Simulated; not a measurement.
Si on the 1x1 (0001) surface of hexagonal WC (cut with top plane W), one in a 1x1 cell, energies for each (7.4 Å²). Energies are against bulk silicon, per atom (not a free atom), without zero-point or thermal terms; each row is named by its start.

Level of theory: PBE (plane waves to 420 eV, PAW).

Set-up: 8 atoms, 8.4 Å thick at the start under the adsorbate (thin: gaps and levels are the slab's own); mesh 12x12x1; 0.1 eV smearing; dipole correction on; 3 atoms held, the rest relaxed; each run with such symmetry as its start has; spin where the adsorbate may keep a moment, no spin-orbit, no U, no dispersion correction.

A negative adsorption energy means that the adsorbate is more stable on the surface than in its reference. Heights count from the host atoms within 0.3 Å of the top one.

| starting site | E_ads (eV) | height (Å) | nearest host atom (Å) | bonded to | Δ work function (eV) | lateral drift (Å) | moment (μB) |
|---|---|---|---|---|---|---|---|
| top W | 0.37 | 2.58 | W 2.58 | W | -0.17 | 0.0 | 0.0 |
| over C at depth 1.4 Å | -0.38 | 2.23 | W 2.79 | W | 0.66 | 0.0 | – |
| hollow W-W-W | [?] | 2.22 | W 2.78 | W | 0.62 | 0.0 | – |
| bridge W-W (span 2.9 Å) | -0.38 | 2.23 | W 2.79 | W | 0.66 | 0.8 | – |

**Question.** What belongs in the gaps?

**Answer.** 
- hollow W-W-W, E_ads (eV): -0.39
